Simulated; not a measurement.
**BAs under a change: x(Li) = 0.5, 4 atoms, R3m**

Start from BAs in the zinc blende structure (space group F-43m, No. 216; a = 4.768 Å).

The other end (x = 1) is LiAs in the zinc blende structure (space group F-43m, No. 216; a hypothetical phase, not in the database extracts checked): 22.17 Å³/atom, gap zero; this end may not be an ambient phase.

Now apply this change: Li replaces 50.0 % of the B, ordered in a cell of 4 atoms (starting symmetry R3m) and fully relaxed.

Computed with an electronic-structure code, PBEsol, PAW, cutoff 420 eV, no SOC, earlier PAW set. Settings: 17×17×17 k-points, 0.05 eV Fermi–Dirac smearing, for the changed cell.

The volume per atom goes up by 2.82 Å³ to 16.37 Å³ and the band gap becomes zero (base: 1.08 eV). The mixing energy amounts to -0.29 eV/atom (to 0.01 eV only: unlike meshes or grids) (against an end that may be hypothetical) and the deviation of the volume from the linear (Vegard-type) interpolation is -8.3 %. The mean first-shell distances comes out as B–As 2.045 Å (end compound 2.064 Å), Li–As 2.591 Å (end compound 2.433 Å).

These are small ordered cells, not random alloys; other orderings at the same x differ. Stability against distortions was not tested. The final runs are not spin-polarised. Under x(Li) = 0.5, 4 atoms, R3m the cell changed shape so far that it is another structure.
